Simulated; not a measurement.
Step by step: formation energy of GaSb (CsCl type, Pm-3m) from the elements

We look at the formation energy of GaSb (CsCl type, Pm-3m) from the elements. Reaction: Ga (Cmce) + Sb (R-3m) → GaSb (CsCl type). A negative value means that the right-hand side lies lower. The value is per atom of the solid.

GaSb (CsCl type, Pm-3m), 2 atoms in the cell; this is a structure built by hand that this text hasn't matched to a measured one. Conventional cell: a = b = c = 3.5442 Å, α = β = γ = 90.00°.

Method: PAW, neutral cells at 0 K with nuclei at rest, on structures from PBE+D3(BJ). The program runs with its default PAW set. Other levels take these structures. The lattices are those relaxed with PBE+D3(BJ), so at other levels the solids can be strained. A dispersion term (D3(BJ), or D4 for r2SCAN) was computed beside these levels and is taken off wherever the name lacks it. Spin-orbit coupling is left out.

Total energies of the cells in eV, at zero smearing width. They compare only within one column; the weights balance every element.

```csv
cell,atoms,weight,PBE
GaSb (CsCl type),2,+4,-10267.21657
Ga (Cmce),4,−1,-15132.05586
Sb (R-3m),2,−2,-12968.94993
```

PBE: 4 × (-10267.21657) − (-15132.05586) − 2 × (-12968.94993) = 1.089 eV; dividing by 8 atoms gives 0.14 eV/atom.

What follows from the PBE value: A formula unit of GaSb has 2 atoms, so it forms with 0.1362 × 2 = 0.272 eV, or 26.2 kJ/mol at 96.485 kJ/mol per eV.
